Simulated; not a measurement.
Consider this model of amorphous In10Ga10Zn5O35.

```xyz
60
Lattice="9.0712 -0.3345 0.2392 -0.3345 9.0241 -0.1624 0.2392 -0.1624 9.1359" Properties=species:S:1:pos:R:3 pbc="T T T"
In     4.5356     3.5398     1.0012
In     6.5914     2.1060     7.1828
In     4.8744     8.6517     4.9524
In     3.2483     0.5517     8.2404
In     7.7886     4.1969     0.4595
In     5.5696     7.4114     7.9177
In     9.0321     4.7951     6.2292
In     5.8896     6.6773     2.3285
In     7.3858     2.7618     4.0941
In     6.1048     0.8638     1.5800
Ga     5.7843     5.2903     5.4802
Ga     7.9114     8.4932     5.9854
Ga     8.6387     5.5987     3.2871
Ga     1.5686     2.0419     4.8836
Ga     2.1694     3.2747     7.6532
Ga     3.1645     0.5390     2.6107
Ga     3.0715     6.2582     7.0314
Ga     1.6571     7.8055     4.4479
Ga     9.1062     0.9855     9.1797
Ga     8.7993     7.1674     8.8083
Zn     4.3866     2.6502     4.4458
Zn     1.2637     3.3612     1.8340
Zn     2.9387     5.0943     3.6994
Zn     0.1970     0.1596     2.6480
Zn     2.0393     6.5481     0.9704
O      1.9524     1.6531     6.7729
O      7.6584     4.0248     7.5663
O      4.7646     5.7959     3.9679
O      3.5274     0.8059     4.4458
O      1.2753    -0.0736     9.1096
O      8.0954     0.6028     7.6744
O      2.7370     4.7506     1.7247
O      0.1000     6.2668     0.4836
O      2.7654     3.5425     4.8097
O      1.7617     4.9997     7.1583
O      1.0858     6.0096     4.1949
O      6.3366     2.4743     0.1866
O      4.8089     5.5877     7.0823
O      5.8989     5.1368     0.9998
O      8.1683     1.0491     1.8230
O      6.7098     7.7912     0.2908
O      0.0334     3.1202     5.0668
O      8.8334     6.9368     6.9618
O      5.5754     2.5996     2.8563
O      7.8424     7.1998     2.9545
O      3.3207     7.2874     8.6140
O      4.9215     8.4578     2.7343
O      7.4923     4.9986     4.6989
O      8.5500     3.8993     2.4983
O      1.8708     7.9502     2.5168
O      3.7710     2.8200     8.3923
O      0.6646     0.1028     4.7640
O      0.8300     3.0117     9.0456
O      1.6200     1.7343     2.8459
O      2.9994     7.5205     5.6727
O      3.9603     1.0927     1.0671
O      6.3534     7.3370     5.8605
O      7.0126     0.8516     5.1717
O      5.7651     3.3126     5.6285
O      5.1360     0.2983     7.3062
```

All values below come from PBE, scalar-relativistic without spin-orbit coupling (plane waves to 420 eV, PAW).

Preparation: random packing, a CHGNet melt and quench, and a DFT relaxation. O atoms were pushed apart under 1.9 Å during the dynamics, to hinder bonds among them. The hot cell started wider than the set density and was brought back towards it in steps. It is the lowest in DFT energy of 2 quenches. It is a model cell: composition and starting density were chosen by hand, and all elements were melted together. No dispersion term was used. A short ab initio anneal came between quench and relaxation. Its density started from a set value of 6.08 and ended at 6.08 g/cm³. The quench (nominally 420 K/ps over its main leg) was far faster than any real one, so the model tends to hold more defects than a real film. Values belong to this one cell and scatter from quench to quench. The volume was held where the preparation left it and the shape relaxed, at a PBE pressure of 1.7 GPa. Stress components on the final sampling reach 1.7 GPa.

Neighbours within In-In 3.12 Å, In-Ga 2.90 Å, In-Zn 2.90 Å, In-O 2.70 Å, Ga-Ga 2.68 Å, Ga-Zn 2.68 Å, Ga-O 2.46 Å, Zn-Zn 2.68 Å, Zn-O 2.26 Å, O-O 1.58 Å count as bonded. Two cations that share two anions don't count as bonded, nor two that share one unless they lie closer than In-In 3.04 Å, In-Ga 2.82 Å, In-Zn 2.82 Å, Ga-Ga 2.61 Å, Ga-Zn 2.61 Å, Zn-Zn 2.61 Å.

### Question
Give the coordination numbers, mean bond lengths and angles.

### Answer

```yaml
Mean coordination of In by anions: 5.80 (2 with 5, 8 with 6)
Mean coordination of Ga by anions: 4.50 (6 with 4, 3 with 5, 1 with 6)
Mean coordination of Zn by anions: 4.00 (5 with 4)
Mean coordination of O: 3.51 (17 with 3, 18 with 4)
Mean In-O bond: 2.223 Å (spread 0.111 Å, 58 counted)
Mean Ga-O bond: 1.937 Å (spread 0.123 Å, 45 counted)
Mean Zn-O bond: 2.020 Å (spread 0.072 Å, 20 counted)
Bond angle at In: mean 104.4°, spread 30.7°
Bond angle at Ga: mean 107.1°, spread 22.0°
Bond angle at Zn: mean 109.5°, spread 16.7°
Bond angle at O: mean 111.1°, spread 14.4°
```

### Question
List the pairs of like atoms that count as bonded by the rules above.

### Answer
There are none by these rules.

### Question
What Bader charges do the atoms carry, from a run on the zone centre alone?

### Answer
Means (range): In +1.84 e (+1.77 to +1.89), Ga +1.84 e (+1.78 to +1.89), Zn +1.24 e (+1.20 to +1.29), O -1.23 e (-1.27 to -1.19).
```tsv
atom	charge (e)
In1	+1.84
In2	+1.88
In3	+1.85
In4	+1.86
In5	+1.86
In6	+1.77
In7	+1.89
In8	+1.80
In9	+1.84
In10	+1.82
Ga11	+1.89
Ga12	+1.87
Ga13	+1.81
Ga14	+1.89
Ga15	+1.83
Ga16	+1.82
Ga17	+1.82
Ga18	+1.84
Ga19	+1.82
Ga20	+1.78
Zn21	+1.20
Zn22	+1.24
Zn23	+1.23
Zn24	+1.29
Zn25	+1.26
O26	-1.22
O27	-1.21
O28	-1.24
O29	-1.24
O30	-1.24
O31	-1.25
O32	-1.22
O33	-1.23
O34	-1.23
O35	-1.23
O36	-1.25
O37	-1.22
O38	-1.20
O39	-1.19
O40	-1.22
O41	-1.20
O42	-1.24
O43	-1.25
O44	-1.23
O45	-1.21
O46	-1.23
O47	-1.21
O48	-1.27
O49	-1.21
O50	-1.25
O51	-1.21
O52	-1.23
O53	-1.26
O54	-1.24
O55	-1.25
O56	-1.22
O57	-1.22
O58	-1.23
O59	-1.22
O60	-1.21
```
